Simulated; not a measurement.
Step 6 of a relaxation of a melt-quenched model of amorphous Ti$_{20}$O$_{42}$Sn. It is a model cell: composition and starting density were chosen by hand, and all elements were melted together.

```
CELL_PARAMETERS angstrom
      9.15457     0.05275    -0.00236
      0.05275     9.26645     0.22120
     -0.00236     0.22120     9.20513
ATOMIC_POSITIONS crystal
  Ti 0.25273 0.16858 0.26187
  Ti 0.04268 0.46184 0.23835
  Ti 0.38096 0.87168 0.14574
  Ti 0.91815 0.86979 0.67581
  Ti 0.95198 0.69275 0.02185
  Ti 0.71828 0.59825 0.24787
  Ti 0.14901 0.01565 0.90713
  Ti 0.21894 0.55339 0.56559
  Ti 0.85063 0.51162 0.73602
  Ti 0.74525 0.29487 0.44561
  Ti 0.68794 0.27898 0.89353
  Ti 0.31747 0.35142 0.92528
  Ti 0.04495 0.86199 0.30192
  Ti 0.04798 0.24567 0.67542
  Ti 0.56748 0.69404 0.54044
  Ti 0.41470 0.46628 0.28819
  Ti 0.29009 0.93887 0.58087
  Ti 0.57382 0.93746 0.79763
  Ti 0.41592 0.25009 0.60557
  Ti 0.53871 0.63477 0.94265
  O  0.37931 0.26329 0.39929
  O  0.21737 0.15105 0.60862
  O  0.86165 0.44280 0.31816
  O  0.49273 0.61445 0.16564
  O  0.06469 0.84771 0.99028
  O  0.74362 0.56102 0.58706
  O  0.73287 0.92030 0.67126
  O  0.67559 0.73217 0.36921
  O  0.47502 0.83217 0.97213
  O  0.26928 0.04344 0.09167
  O  0.61460 0.29174 0.60086
  O  0.42846 0.56886 0.48500
  O  0.92809 0.23528 0.52642
  O  0.20226 0.00694 0.38411
  O  0.99682 0.03290 0.75714
  O  0.56240 0.72862 0.75148
  O  0.22810 0.78233 0.23850
  O  0.37120 0.54570 0.91515
  O  0.72643 0.26252 0.08231
  O  0.91755 0.97477 0.19320
  O  0.26839 0.92749 0.79181
  O  0.95397 0.68157 0.23541
  O  0.20540 0.74051 0.60037
  O  0.71264 0.13500 0.36040
  O  0.52543 0.96786 0.22594
  O  0.08494 0.26220 0.24365
  O  0.33936 0.34934 0.13555
  O  0.47649 0.25580 0.87149
  O  0.96595 0.85136 0.48573
  O  0.04720 0.51674 0.04030
  O  0.04333 0.46606 0.64732
  O  0.91071 0.69420 0.80199
  O  0.60898 0.42784 0.32423
  O  0.19628 0.50702 0.36347
  O  0.74264 0.68002 0.05408
  O  0.46926 0.05632 0.66811
  O  0.86592 0.30350 0.79635
  O  0.15727 0.23083 0.88568
  O  0.67570 0.48159 0.87259
  O  0.44876 0.85554 0.50413
  O  0.31133 0.40291 0.68620
  O  0.68009 0.03791 0.93403
  Sn 0.71618 0.05525 0.16203
```

Level of theory: PBE, scalar-relativistic without spin-orbit coupling (plane waves to 420 eV, PAW). Sampling: the zone centre alone; Fermi-Dirac width 0.02 eV; no spin polarisation.

Question: Give the forces on the atoms.

Answer: 
```json
[
 {"atom": "Ti1", "Fx": "0.00", "Fy": "-0.09", "Fz": "0.10"},
 {"atom": "Ti2", "Fx": "-0.10", "Fy": "-0.12", "Fz": "0.04"},
 {"atom": "Ti3", "Fx": "0.03", "Fy": "-0.02", "Fz": "0.10"},
 {"atom": "Ti4", "Fx": "0.09", "Fy": "0.12", "Fz": "-0.07"},
 {"atom": "Ti5", "Fx": "0.05", "Fy": "0.01", "Fz": "0.03"},
 {"atom": "Ti6", "Fx": "0.15", "Fy": "-0.07", "Fz": "-0.09"},
 {"atom": "Ti7", "Fx": "0.16", "Fy": "0.00", "Fz": "-0.02"},
 {"atom": "Ti8", "Fx": "-0.08", "Fy": "0.07", "Fz": "0.04"},
 {"atom": "Ti9", "Fx": "-0.06", "Fy": "-0.09", "Fz": "0.06"},
 {"atom": "Ti10", "Fx": "-0.01", "Fy": "-0.55", "Fz": "-0.23"},
 {"atom": "Ti11", "Fx": "-0.04", "Fy": "-0.08", "Fz": "0.19"},
 {"atom": "Ti12", "Fx": "0.05", "Fy": "-0.06", "Fz": "-0.11"},
 {"atom": "Ti13", "Fx": "-0.01", "Fy": "0.07", "Fz": "-0.11"},
 {"atom": "Ti14", "Fx": "-0.15", "Fy": "-0.15", "Fz": "-0.02"},
 {"atom": "Ti15", "Fx": "-0.04", "Fy": "0.38", "Fz": "0.11"},
 {"atom": "Ti16", "Fx": "-0.02", "Fy": "-0.02", "Fz": "0.06"},
 {"atom": "Ti17", "Fx": "-0.01", "Fy": "-0.06", "Fz": "-0.22"},
 {"atom": "Ti18", "Fx": "0.00", "Fy": "0.03", "Fz": "0.15"},
 {"atom": "Ti19", "Fx": "0.11", "Fy": "0.05", "Fz": "-0.04"},
 {"atom": "Ti20", "Fx": "0.01", "Fy": "-0.08", "Fz": "-0.10"},
 {"atom": "O21", "Fx": "0.03", "Fy": "0.03", "Fz": "0.09"},
 {"atom": "O22", "Fx": "0.05", "Fy": "-0.03", "Fz": "0.03"},
 {"atom": "O23", "Fx": "0.05", "Fy": "0.07", "Fz": "-0.14"},
 {"atom": "O24", "Fx": "0.02", "Fy": "0.00", "Fz": "-0.01"},
 {"atom": "O25", "Fx": "-0.03", "Fy": "0.00", "Fz": "-0.07"},
 {"atom": "O26", "Fx": "-0.02", "Fy": "-0.08", "Fz": "-0.02"},
 {"atom": "O27", "Fx": "0.05", "Fy": "0.05", "Fz": "-0.14"},
 {"atom": "O28", "Fx": "0.04", "Fy": "0.05", "Fz": "0.09"},
 {"atom": "O29", "Fx": "0.11", "Fy": "0.03", "Fz": "-0.18"},
 {"atom": "O30", "Fx": "-0.12", "Fy": "0.05", "Fz": "-0.10"},
 {"atom": "O31", "Fx": "-0.15", "Fy": "0.02", "Fz": "-0.01"},
 {"atom": "O32", "Fx": "-0.03", "Fy": "-0.04", "Fz": "-0.05"},
 {"atom": "O33", "Fx": "0.06", "Fy": "0.07", "Fz": "0.03"},
 {"atom": "O34", "Fx": "0.07", "Fy": "0.03", "Fz": "-0.07"},
 {"atom": "O35", "Fx": "-0.04", "Fy": "-0.09", "Fz": "-0.02"},
 {"atom": "O36", "Fx": "-0.06", "Fy": "0.03", "Fz": "0.05"},
 {"atom": "O37", "Fx": "-0.06", "Fy": "0.02", "Fz": "0.00"},
 {"atom": "O38", "Fx": "0.01", "Fy": "0.01", "Fz": "-0.03"},
 {"atom": "O39", "Fx": "0.03", "Fy": "0.06", "Fz": "-0.23"},
 {"atom": "O40", "Fx": "0.12", "Fy": "-0.03", "Fz": "0.10"},
 {"atom": "O41", "Fx": "-0.10", "Fy": "0.05", "Fz": "0.13"},
 {"atom": "O42", "Fx": "0.00", "Fy": "-0.03", "Fz": "0.00"},
 {"atom": "O43", "Fx": "0.03", "Fy": "-0.13", "Fz": "-0.03"},
 {"atom": "O44", "Fx": "0.03", "Fy": "0.42", "Fz": "0.39"},
 {"atom": "O45", "Fx": "-0.01", "Fy": "0.02", "Fz": "-0.02"},
 {"atom": "O46", "Fx": "0.00", "Fy": "0.04", "Fz": "0.03"},
 {"atom": "O47", "Fx": "0.03", "Fy": "-0.02", "Fz": "0.02"},
 {"atom": "O48", "Fx": "-0.10", "Fy": "-0.01", "Fz": "0.06"},
 {"atom": "O49", "Fx": "-0.14", "Fy": "0.00", "Fz": "0.32"},
 {"atom": "O50", "Fx": "-0.08", "Fy": "0.00", "Fz": "-0.03"},
 {"atom": "O51", "Fx": "0.06", "Fy": "0.11", "Fz": "-0.02"},
 {"atom": "O52", "Fx": "0.08", "Fy": "0.05", "Fz": "-0.05"},
 {"atom": "O53", "Fx": "-0.08", "Fy": "-0.01", "Fz": "-0.07"},
 {"atom": "O54", "Fx": "0.02", "Fy": "0.00", "Fz": "0.04"},
 {"atom": "O55", "Fx": "-0.02", "Fy": "-0.10", "Fz": "0.04"},
 {"atom": "O56", "Fx": "-0.02", "Fy": "-0.18", "Fz": "0.18"},
 {"atom": "O57", "Fx": "0.08", "Fy": "0.14", "Fz": "-0.08"},
 {"atom": "O58", "Fx": "0.04", "Fy": "-0.03", "Fz": "-0.01"},
 {"atom": "O59", "Fx": "0.02", "Fy": "0.20", "Fz": "0.00"},
 {"atom": "O60", "Fx": "0.00", "Fy": "-0.08", "Fz": "0.07"},
 {"atom": "O61", "Fx": "0.07", "Fy": "0.03", "Fz": "0.06"},
 {"atom": "O62", "Fx": "-0.12", "Fy": "-0.10", "Fz": "-0.42"},
 {"atom": "Sn63", "Fx": "-0.03", "Fy": "0.04", "Fz": "0.18"}
]
```
(forces in eV/Å)
